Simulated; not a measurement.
O vacancy + O vacancy (V_O+V_O) in metastable alpha cristobalite (the name describes the start): one set of geometries, relaxed with PBE, evaluated (PAW, plane waves to 420 eV, 500 eV under r2SCAN) with PBE, r2SCAN.

Set-up: 96-site cell; 2×2×2 shifted k-points; start: the O site; O 2.64 Å away; charged states image-corrected; corrections reach 1.2 eV, so highly charged states may be off by several tenths; relaxed from one start, so a lower configuration may exist; flagged in the runs: a host whose relaxation on this sampling wasn't shown to rest, a strain field that reaches the edge of the cell.

```csv
quantity,PBE,r2SCAN
host gap (eV),5.51,[?]
"ε(+2/+1) above the VBM (eV), not thermodynamic with PBE",1.04,not settled
"ε(+1/0) above the VBM (eV), not thermodynamic with PBE",0.71,[?]
largest moment on one atom at charge +1 (μB),0.05,[?]
neutral formation energy against O2 molecule in a box (eV),10.13,[?]
```

Q: Given the lower rungs, what does r2SCAN give?

A: 
- host gap (eV), r2SCAN: 6.14
- ε(+1/0) above the VBM (eV), not thermodynamic with PBE, r2SCAN: 1.03
- largest moment on one atom at charge +1 (μB), r2SCAN: 0.05
- neutral formation energy against O2 molecule in a box (eV), r2SCAN: 11.22

The program is a code for electronic structure.
